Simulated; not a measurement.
The parent structure is PbF₂ in the fluorite structure (space group Fm-3m, No. 225; a = 5.899 Å).

The change: every lattice vector is stretched by 1.57 %, atoms relaxed at fixed cell.

Levels (PAW): PBEsol (420 eV, without spin-orbit coupling); r2SCAN (500 eV, without spin-orbit coupling); HSE06 (420 eV, without spin-orbit coupling).

At the geometry relaxed with PBEsol, these levels gave the following band gaps, in shuffled order: (a) 4.94 eV, (b) 5.76 eV, (c) 4.31 eV.

Match each gap to its level.

(a) r2SCAN; (b) HSE06; (c) PBEsol.

Single points use the geometry relaxed with PBEsol. HSE06 was sampled on its mesh, a few special points and the semilocal edge points, so its gap is an upper bound. Spin-orbit coupling, missing from the scalar runs, can matter with Pb. The cells carry an imposed strain or load. No phonon test of stability was made.
